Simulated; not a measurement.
Starting structure for I on the 1x1 (100) surface of rock-salt TiC (cut with top plane C + Ti), one in a 2x2 cell, started at the site 'bridge C-Ti (span 2.2 Å)'.

Host crystal: rock-salt TiC, a metal or without a clear band gap (PBE).

```
CELL_PARAMETERS angstrom
      6.12783     0.00000     0.00000
      0.00000     6.12783     0.00000
      0.00000     0.00000    25.50000
ATOMIC_POSITIONS crystal
  C  0.00000 0.00000 0.37102
  C  0.00000 0.50000 0.37102
  C  0.50000 0.00000 0.37102
  C  0.50000 0.50000 0.37102
  Ti 0.25000 0.25000 0.37574
  Ti 0.25000 0.75000 0.37574
  Ti 0.75000 0.25000 0.37574
  Ti 0.75000 0.75000 0.37574
  C  0.25000 0.25000 0.45751
  C  0.25000 0.75000 0.45751
  C  0.75000 0.25000 0.45751
  C  0.75000 0.75000 0.45751
  Ti 0.00000 0.00000 0.45820
  Ti 0.00000 0.50000 0.45820
  Ti 0.50000 0.00000 0.45820
  Ti 0.50000 0.50000 0.45820
  C  0.00000 0.00000 0.54249
  C  0.00000 0.50000 0.54249
  C  0.50000 0.00000 0.54249
  C  0.50000 0.50000 0.54249
  Ti 0.25000 0.25000 0.54180
  Ti 0.25000 0.75000 0.54180
  Ti 0.75000 0.25000 0.54180
  Ti 0.75000 0.75000 0.54180
  C  0.25000 0.25000 0.62898
  C  0.25000 0.75000 0.62898
  C  0.75000 0.25000 0.62898
  C  0.75000 0.75000 0.62898
  Ti 0.00000 0.00000 0.62426
  Ti 0.00000 0.50000 0.62426
  Ti 0.50000 0.00000 0.62426
  Ti 0.50000 0.50000 0.62426
  I  0.12500 0.12500 0.73722
```

Calculation: PBE (plane waves to 420 eV, PAW).

Model: 33-atom slab, 6.6 Å thick at the start under the adsorbate (thin: gaps and levels are the slab's own), 5x5x1 mesh, Fermi-Dirac 0.1 eV, dipole correction, 16 atoms held, the rest relaxed; symmetry of the start imposed; no spin, no spin-orbit, no U, no dispersion correction. Held atoms (counted from 1): 1, 2, 3, 4, 5, 6, 7, 8, 9, 10, 11, 12, 13, 14, 15, 16.

Task: Which atoms move most when this structure relaxes, how far, and what energy is gained?

Result: the energy falls by 0.33 eV. At the end the I atom sits on top of a surface C atom (C–I 2.22 Å), with the four surrounding Ti atoms farther off, at about 3.2 Å. In PBE it is, or lies within 0.03 eV of, the lowest of the starts that converged. Moves over a fifth of the largest (Å, atoms counted from 1):

```tsv
atom	Δx	Δy	Δz
I33	0.76	0.76	-0.51
```

Path of the relaxation:

```csv
step,E − E_final (eV),largest force component (eV/Å)
1,0.332,1.291
3,0.157,0.249
4,0.125,0.355
6,0.032,0.335
7,0.009,0.157
9,0.001,0.024
10,0.000,0.023
12,0.000,0.008
```
